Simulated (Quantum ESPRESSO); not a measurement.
Quantum ESPRESSO run on Zr2Au (I4mm, 3 atoms in the cell): relaxation of the atoms.

Level of theory: LDA (PZ), GBRV 1.5 ultrasoft (LDA) pseudopotentials (plane waves; Quantum ESPRESSO).

Input as run:

```fortran
&CONTROL
  calculation = 'relax'
  outdir = './work'
  pseudo_dir = './'
  verbosity = 'high'
  forc_conv_thr = 7.8e-03
/
&SYSTEM
  ibrav = 0
  nat = 3
  ntyp = 2
  ecutwfc = 40
  ecutrho = 320
  occupations = 'smearing'
  smearing = 'fd'
  degauss = 0.0073499
/
&ELECTRONS
  conv_thr = 1.0d-9
/
&IONS
/
ATOMIC_SPECIES
Zr    91.2240  zr_lda_v1.uspp.F.UPF
Au   196.9666  au_lda_v1.uspp.F.UPF
CELL_PARAMETERS {angstrom}
  -1.65513100     1.65513100     5.84295100
   1.65513100    -1.65513100     5.84295100
   1.65513100     1.65513100    -5.84295100
ATOMIC_POSITIONS {angstrom}
Zr    0.00000000    0.00000000    7.85918979
Zr    0.00000000    0.00000000    3.97671245
Au    0.00000000    0.00000000    0.00000000
K_POINTS {automatic}
6 6 6  0 0 0
```

Output (repeated stretches shortened):

```
     Self-consistent Calculation

     iteration #  1     ecut=    40.00 Ry     beta= 0.70

---- Real-time Memory Report at c_bands before calling an iterative solver
           305 MiB given to the printing process from OS
            72 MiB allocation reported by mallinfo(arena+hblkhd)
------------------

     negative rho (up, down):  1.212E-01 0.000E+00

     total energy              =    -312.72959870 Ry
     estimated scf accuracy    <       1.21724306 Ry

     iteration #  2     ecut=    40.00 Ry     beta= 0.70

---- Real-time Memory Report at c_bands before calling an iterative solver
   [... lines left out ...]
           336 MiB given to the printing process from OS
           101 MiB allocation reported by mallinfo(arena+hblkhd)
------------------

     negative rho (up, down):  1.232E-01 0.000E+00

     total energy              =    -313.59543432 Ry
     estimated scf accuracy    <          1.7E-09 Ry

     iteration # 15     ecut=    40.00 Ry     beta= 0.70

---- Real-time Memory Report at c_bands before calling an iterative solver
           336 MiB given to the printing process from OS
           101 MiB allocation reported by mallinfo(arena+hblkhd)
------------------

     negative rho (up, down):  1.232E-01 0.000E+00
     End of self-consistent calculation

     the Fermi energy is    14.2537 ev

!    total energy              =    -313.59543432 Ry
     estimated scf accuracy    <          1.3E-10 Ry
     smearing contrib. (-TS)   =      -0.00399003 Ry
     internal energy E=F+TS    =    -313.59144429 Ry

     convergence has been achieved in  15 iterations

     negative rho (up, down):  1.232E-01 0.000E+00

     Forces acting on atoms (cartesian axes, Ry/au):

     atom    1 type  1   force =     0.00000000   -0.00000000   -0.04408587
     atom    2 type  1   force =     0.00000000    0.00000000    0.04009529
     atom    3 type  2   force =     0.00000000    0.00000000    0.00399058

     Total force =     0.059725     Total SCF correction =     0.000045

     BFGS Geometry Optimization
     Energy error            =      3.6E-03 Ry
   [... lines left out ...]
     the Fermi energy is    14.2914 ev
!    total energy              =    -313.60176979 Ry
     Total force =     0.004691     Total SCF correction =     0.000003
     bfgs converged in   5 scf cycles and   4 bfgs steps
   [... lines left out ...]

     End of BFGS Geometry Optimization

     Final energy             =    -313.6017697890 Ry

     File ./work/pwscf.bfgs deleted, as requested
Begin final coordinates

ATOMIC_POSITIONS (angstrom)
Zr              -0.0000000000        0.0000000000        7.7708370123
Zr              -0.0000000000       -0.0000000000        4.0499489957
Au              -0.0000000000        0.0000000000        0.0151162321
End final coordinates

   JOB DONE.
```

The run converged only to its loose force threshold (7.8e-03 Ry/bohr). The atoms stop short of the symmetric I4/mmm arrangement they were displaced from, which lies slightly lower in energy at the same level (-4266.7717 eV), so the I4mm symmetry of the end structure is left over from the displacement.

Summary of the result:
- Free energy E − TS = -4266.7694 eV
- Fermi level (on the code's own zero) = 14.29 eV
- Largest force (vector length) = 0.097 eV/Å
- Relaxation steps = 4

The starting cell comes from a database of computed structures (which also holds hypothetical and non-ambient phases and stackings), without a prior relaxation at this level. Its lattice was rescaled by up to half a per cent. For this run, on top of that: one atom moved by 0.15 angstrom. The relaxation keeps the symmetry of its start, so its end need not be a minimum.

Cost on one core of a shared machine: roughly 4 min.
